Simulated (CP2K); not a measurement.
A self-consistent single point of Hf2Ge (P1, 6 atoms in the cell) with CP2K.

Method: PBEsol, GPW, DZVP-MOLOPT-SR-GTH basis, GTH-PBE potentials (GTH_POTENTIALS) (CP2K).

The change in words: atoms moved at random. Reference geometry:
```
Hf2Ge
1.0
    5.30064     0.00000     0.00000
   -2.70954     4.55578     0.00000
   -1.29555    -2.27789     4.60755
Hf Ge
4 2
Direct
  0.34424   0.15576   0.50000
  0.65576   0.84424   0.50000
  0.15576   0.65576   0.81152
  0.84424   0.34424   0.18848
  0.25000   0.25000   0.00000
  0.75000   0.75000   0.00000
```

Reference input (self-consistent single point, DFT PBEsol, GPW, DZVP-MOLOPT-SR-GTH basis, GTH-PBE potentials (GTH_POTENTIALS)): CUTOFF = 500 Ry; REL_CUTOFF = 40 Ry; SMEAR/METHOD = GAUSSIAN; SIGMA = 0.1 eV; KPOINTS/SCHEME = MONKHORST-PACK 5 5 5; XC_FUNCTIONAL = PBE:PBESOL; Hf/BASIS_SET = DZVP-MOLOPT-SR-GTH; Hf/POTENTIAL = GTH-PBE-q12; Ge/BASIS_SET = DZVP-MOLOPT-SR-GTH; Ge/POTENTIAL = GTH-PBE-q4; METHOD = GPW; EPS_DEFAULT = 1e-10. This run's input differs from it in these lines:

```diff
@@ -73,8 +73,8 @@
       SCALED
-      Hf       0.34424000     0.15576000     0.50000000
-      Hf       0.65576000     0.84424000     0.50000000
-      Hf       0.15576000     0.65576000     0.81152000
-      Hf       0.84424000     0.34424000     0.18848000
-      Ge       0.25000000     0.25000000     0.00000000
-      Ge       0.75000000     0.75000000     0.00000000
+      Hf       0.34205600     0.14619100     0.48321800
+      Hf       0.66985400     0.84991400     0.50469200
+      Hf       0.16965400     0.66498900     0.81752200
+      Hf       0.84990000     0.35290600     0.20909300
+      Ge       0.24124400     0.24865900    -0.01119300
+      Ge       0.72729200     0.73734200    -0.00333200
     &END COORD
```

Output, abridged:

```
 SCF WAVEFUNCTION OPTIMIZATION

  Step     Update method      Time    Convergence         Total energy    Change
     1 NoMix/Diag. 0.20E+00      -     1.53227526      -206.0511519082 -2.06E+02
     2 Broy./Diag. 0.20E+00      -     0.03093400      -207.0608596346 -1.01E+00
     3 Broy./Diag. 0.20E+00      -     0.19069643      -205.5802116333  1.48E+00
     4 Broy./Diag. 0.20E+00      -     0.00711975      -204.8042450424  7.76E-01
     5 Broy./Diag. 0.20E+00      -     0.00816170      -204.7202934064  8.40E-02
     6 Broy./Diag. 0.20E+00      -     0.00220117      -204.6815564426  3.87E-02
   [... 5 lines left out ...]
    12 Broy./Diag. 0.20E+00      -     0.00002711      -204.6600421218 -3.45E-04
    13 Broy./Diag. 0.20E+00      -     0.00000166      -204.6601533835 -1.11E-04
    14 Broy./Diag. 0.20E+00      -     0.00000501      -204.6602491204 -9.57E-05
    15 Broy./Diag. 0.20E+00      -     0.00000013      -204.6602573547 -8.23E-06
  *** SCF run converged in    15 steps ***

  Overlap energy of the core charge distribution:               0.00000000498019
  Self energy of the core charge distribution:               -306.87137136883251
  Core Hamiltonian energy:                                     66.27405912549754
  Hartree energy:                                              62.56764591262621
  Exchange-correlation energy:                                -26.63009296564320
  Smearing free energy correction:                             -0.00049806332661
  Fermi energy:                                                 0.38265436312902

  Total energy:                                              -204.66025735472945
  Total energy (extrapolated to sigma->0):                   -204.66000832306614

   [... lines left out ...]

 STRESS| Analytical stress tensor [bar]
 STRESS|                        x                   y                   z
 STRESS|      x        5.93147641345E+04  -3.48265601568E+03   1.42114384172E+04
 STRESS|      y       -3.48265601568E+03   4.50878043295E+04  -2.45966010643E+03
 STRESS|      z        1.42114384172E+04  -2.45966010643E+03   6.72963502892E+04
 STRESS| 1/3 Trace                                             5.72329729177E+04
```

The run converged in 15 iterations. Against the reference run the free energy rises by 29.1 meV/atom, the pressure goes from 5.13 to 5.72 GPa and the largest force goes from 0.309 to 1.296 eV/Å.

The starting cell comes from a database of computed structures (which also holds hypothetical and non-ambient phases and stackings), without a prior relaxation at this level. Its lattice was rescaled by a random factor within 2.5 % of one. For this run, on top of that: atoms moved at random. Values carry the incompleteness of an atom-centred basis. The potentials were made for another functional than the one used. With a pressure of about 6 GPa the cell is away from its equilibrium volume at this level. Forces in this geometry exceed 1 eV/Å.

Cost on one core of a shared machine: roughly 70 s.
